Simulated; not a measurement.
Consider the energy of the reaction as written. Reaction: cell A → 36 Ga (Cmce) + 18 N2 (gas). Negative: the products are lower in energy.

Cell A: a slab of GaN (wurtzite, P6₃mc) cut along (1 0 -1 0), 72 atoms, rectangular cell of 9.66 × 10.49 Å (101.2 Å²), symmetry Pmn2₁, 6.5 Å thick under 16 Å of vacuum, in-plane vectors held at the crystal's; planes from bottom to top: Ga6N6 × 6; all atoms within 0.5 Å of the crystal's sites, so no reconstruction; spin state with PBE: run without spin, k-point mesh 3×2×1.
```
CELL_PARAMETERS angstrom
      9.65512     0.00000     0.00000
      0.00000    10.48631     0.00000
      0.00000     0.00000    22.50345
ATOMIC_POSITIONS crystal
  Ga 0.50000 0.24606 0.39137
  Ga 0.66667 0.51317 0.36824
  N  0.50000 0.43345 0.39568
  N  0.66667 0.18568 0.35633
  Ga 0.33333 0.24827 0.51759
  Ga 0.50000 0.49827 0.48241
  N  0.33333 0.43587 0.52078
  N  0.50000 0.18587 0.47922
  Ga 0.16667 0.26317 0.63176
  Ga 0.33333 0.49606 0.60863
  N  0.16667 0.43568 0.64367
  N  0.33333 0.18345 0.60432
  Ga 0.50000 0.74606 0.39137
  Ga 0.66667 0.01317 0.36824
  N  0.50000 0.93345 0.39568
  N  0.66667 0.68568 0.35633
  Ga 0.33333 0.74827 0.51759
  Ga 0.50000 0.99827 0.48241
  N  0.33333 0.93587 0.52078
  N  0.50000 0.68587 0.47922
  Ga 0.16667 0.76317 0.63176
  Ga 0.33333 0.99606 0.60863
  N  0.16667 0.93568 0.64367
  N  0.33333 0.68345 0.60432
  Ga 0.83333 0.24606 0.39137
  Ga 0.00000 0.51317 0.36824
  N  0.83333 0.43345 0.39568
  N  0.00000 0.18568 0.35633
  Ga 0.66667 0.24827 0.51759
  Ga 0.83333 0.49827 0.48241
  N  0.66667 0.43587 0.52078
  N  0.83333 0.18587 0.47922
  Ga 0.50000 0.26317 0.63176
  Ga 0.66667 0.49606 0.60863
  N  0.50000 0.43568 0.64367
  N  0.66667 0.18345 0.60432
  Ga 0.83333 0.74606 0.39137
  Ga 0.00000 0.01317 0.36824
  N  0.83333 0.93345 0.39568
  N  0.00000 0.68568 0.35633
  Ga 0.66667 0.74827 0.51759
  Ga 0.83333 0.99827 0.48241
  N  0.66667 0.93587 0.52078
  N  0.83333 0.68587 0.47922
  Ga 0.50000 0.76317 0.63176
  Ga 0.66667 0.99606 0.60863
  N  0.50000 0.93568 0.64367
  N  0.66667 0.68345 0.60432
  Ga 0.16667 0.24606 0.39137
  Ga 0.33333 0.51317 0.36824
  N  0.16667 0.43345 0.39568
  N  0.33333 0.18568 0.35633
  Ga 0.00000 0.24827 0.51759
  Ga 0.16667 0.49827 0.48241
  N  0.00000 0.43587 0.52078
  N  0.16667 0.18587 0.47922
  Ga 0.83333 0.26317 0.63176
  Ga 0.00000 0.49606 0.60863
  N  0.83333 0.43568 0.64367
  N  0.00000 0.18345 0.60432
  Ga 0.16667 0.74606 0.39137
  Ga 0.33333 0.01317 0.36824
  N  0.16667 0.93345 0.39568
  N  0.33333 0.68568 0.35633
  Ga 0.00000 0.74827 0.51759
  Ga 0.16667 0.99827 0.48241
  N  0.00000 0.93587 0.52078
  N  0.16667 0.68587 0.47922
  Ga 0.83333 0.76317 0.63176
  Ga 0.00000 0.99606 0.60863
  N  0.83333 0.93568 0.64367
  N  0.00000 0.68345 0.60432
```

Reference: Ga (Cmce), 4 atoms in the cell, k-point mesh 16×16×14 on the run's own vectors. Conventional cell: a = 4.5914 Å, b = 7.7352 Å, c = 4.5770 Å, α = β = γ = 90.00°.

Reference: an isolated N2 molecule (singlet) in a box of 11 × 11 × 13 Å.

Computed with an electronic-structure code (plane waves, PAW), the program's default PAW set, cutoff 420 eV, 500 eV for r2SCAN. The structures are at rest with PBE, within the held lattices; other levels are single points on them. HSE06 runs on coarser k-point meshes, mended by the PBE difference between the two meshes. Some cells are metallic or hold partly filled levels, where a hybrid on a coarse mesh is less sure. Neutral cells; Fermi-Dirac smearing of at most 0.10 eV in the solids, energies taken to zero width. The lattices are those relaxed with PBE, so at other levels the solids can be strained, which adds to the spread. Larger cells are relaxed from a start prepared with the learned potential CHGNet, on a coarser mesh till forces fall under 0.03 eV/Å, which some starts already meet. A dispersion term (D3(BJ), or D4 for r2SCAN) was computed beside these levels and is taken off wherever the name lacks it. Nuclei at rest; no vibrational terms. The structures are the rest points that the relaxations reached, not proven lowest. No correction for cell size.

What value does PBE give?

12.51 eV, for cell A → 36 Ga (Cmce) + 18 N2 (gas).

List the value at the remaining levels and say how far they part.


```json
[
 {"Level": "r2SCAN", "value (eV)": "24.78", "less PBE": "12.27"},
 {"Level": "HSE06", "value (eV)": "18.72", "less PBE": "6.21"}
]
```

The levels span 12.27 eV, from PBE (12.51) to r2SCAN (24.78).

The program is a quantum-chemistry and plane-wave code.
